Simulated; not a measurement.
# Carrier properties of SiC under load (space group F-43m)

```
CSi
1.0
    0.00000     2.19563     2.19563
    2.19563     0.00000     2.19563
    2.19563     2.19563     0.00000
Si C
1 1
Direct
  0.00000   0.00000   0.00000
  0.25000   0.25000   0.25000
```

These are PBE with spin-orbit coupling, rigid bands (plane waves, PAW) values and carry that method's errors. Condition of this run: hydrostatic pressure of -5 GPa (compression positive) (the target of the relaxation). Geometry: cell and atoms relaxed with PBEsol, then loaded as said.

```json
{
 "band_gap": "1.38 eV",
 "electron conductivity mass (300 K, dilute)": "0.30 mₑ",
 "hole conductivity mass (300 K, dilute)": "0.70 mₑ",
 "effective density of states N_c (300 K)": "1.4e19 cm⁻³",
 "effective density of states N_v (300 K)": "1.3e20 cm⁻³",
 "density_of_states_mass_electrons": "0.69 mₑ",
 "density_of_states_mass_holes": "3.0 mₑ",
 "Seebeck coefficient, n-type 1e19 cm⁻³, 300 K": "-252 μV/K",
 "best n-type power factor at 300 K for τ = 10 fs (best axis; densities from 1e16 to 1e21 cm⁻³ tried, whether or not they can be reached)": "7.7 μW/(cm·K²) at 3e19 cm⁻³",
 "Seebeck coefficient, p-type 1e19 cm⁻³, 300 K": "441 μV/K",
 "best p-type power factor at 300 K for τ = 10 fs (best axis; densities from 1e16 to 1e21 cm⁻³ tried, whether or not they can be reached)": "30 μW/(cm·K²) at 3e20 cm⁻³"
}
```

Rigid bands; masses and Seebeck coefficients take one relaxation time τ for all states and one kind of carrier; polarons and phonon drag are left out. Geometry: cell and atoms relaxed with PBEsol.
